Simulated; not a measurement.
# AuZn: stress against strain

AuZn (CsCl type, Pm-3m, 16.182 Å³/atom at rest) under an equal strain ε in the (111) plane with the normal axis free, as in a coherent film. PBE in a plane-wave DFT program (PAW, default set), 420 eV, 18×18×18 Γ-centred mesh, Fermi-Dirac smearing 0.10 eV; ions are relaxed within the symmetry of each cell. Stress is positive for a compressed cell.

Here s stands for strain and y for stress xx.

```
strain (%)  stress xx (GPa)
----------  ---------------
-2.50                     ?
-1.25                  2.27
-0.83                  1.50
-0.42                  0.76
0.00                   0.00
0.42                  -0.76
0.83                  -1.48
1.25                  -2.20
```

Task: Using a straight line, estimate the missing y at s = -2.50 from the other rows, showing the fit.

Result: Means: s 0, y 0.013. About the means, the sum of products is -8.6993 and the sum of squares of s is 4.8556; the slope is their ratio. Least squares gives y = 0.013 - 1.7916·s. Residuals (row less fit): 0.018, 0.000, -0.005, -0.013, -0.021, -0.006, 0.026; standard error 0.018 (degrees of freedom: 5). The slope gives the biaxial elastic modulus of this plane = 179 ± 0.8 GPa. At the withheld row, y = 0.013 - 1.7916 × (-2.50) = 4.492 GPa. The calculation gives 4.54 GPa, 0.048 GPa above the prediction (0.7 % of the range of y in the table). The row lies outside the fitted rows, so this is an extrapolation. From the scatter of the fitted rows alone, a prediction at this place has a standard error of 0.028 GPa, so the miss is 1.7 times that.

One order more doesn't follow all runs of the series either: the slope changes along it. In a metal these values are sensitive to mesh and smearing; energies are taken to zero smearing, stresses follow the free energy. Rows are the converged runs of the series near zero and its far end; series whose fitted rows scatter by over a few per cent of the range, as at a crossing or softening among them, aren't shown in this form. Most that stay on the fit to the last digits aren't either.
